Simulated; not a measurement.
Response to strain in MgSe

The reference is MgSe in the wurtzite structure (space group P6_3mc, No. 186; a = 4.257 Å, c = 6.864 Å; a cell from a computed database, its experimental status unchecked). Axes: x lies along a and z along c of the hexagonal cell.

Strains are applied to the cell and any free atomic positions relax; under biaxial strain the out-of-plane vector relaxes too.

Levels (PAW, earlier PAW set): PBE (420 eV, no spin-orbit coupling); r2SCAN (500 eV, without spin-orbit coupling).

The base cell above is that of PBE; each level relaxes its own structures.

```json
[
 {"case": "biaxial strain +0.41 %, plane normal [001], relaxed out of plane", "band gap, PBE": "2.51 eV", "band gap, r2SCAN": "3.30 eV"},
 {"case": "biaxial strain +4.34 %, plane normal [001], relaxed out of plane", "band gap, PBE": "2.07 eV", "band gap, r2SCAN": "2.83 eV"},
 {"case": "isotropic strain −4.66 %", "band gap, PBE": "3.20 eV", "band gap, r2SCAN": "4.06 eV"},
 {"case": "isotropic strain −1.58 %", "band gap, PBE": "2.76 eV", "band gap, r2SCAN": "3.58 eV"},
 {"case": "uniaxial strain ε_yy = +0.32 %", "band gap, PBE": "2.54 eV", "band gap, r2SCAN": "3.33 eV"},
 {"case": "uniaxial strain ε_yy = +3.43 %", "band gap, PBE": "2.35 eV", "band gap, r2SCAN": "3.13 eV"},
 {"case": "uniaxial strain ε_zz = −0.65 %", "band gap, PBE": "2.56 eV", "band gap, r2SCAN": "3.36 eV"},
 {"case": "uniaxial strain ε_zz = −0.52 %", "band gap, PBE": "2.56 eV", "band gap, r2SCAN": "3.36 eV"},
 {"case": "tensor shear ε_yz = −2.62 %", "band gap, PBE": "2.46 eV", "band gap, r2SCAN": "3.25 eV"},
 {"case": "tensor shear ε_xy = −1.09 %", "band gap, PBE": "2.55 eV", "band gap, r2SCAN": "3.35 eV"},
 {"case": "tensor shear ε_xz = −0.27 %", "band gap, PBE": "2.55 eV", "band gap, r2SCAN": "3.35 eV"},
 {"case": "strain tensor (xx, yy, zz, yz, xz, xy) = (+0.17, −2.18, −0.03, −1.97, +0.96, +0.46) %", "band gap, PBE": "2.56 eV", "band gap, r2SCAN": "3.36 eV"}
]
```

PBE lies below r2SCAN in every row, by 0.76 eV to 0.86 eV. They put the cases in the same order.

No phonon test of stability was made. This is not the structure that MgSe has at room temperature and ambient pressure.
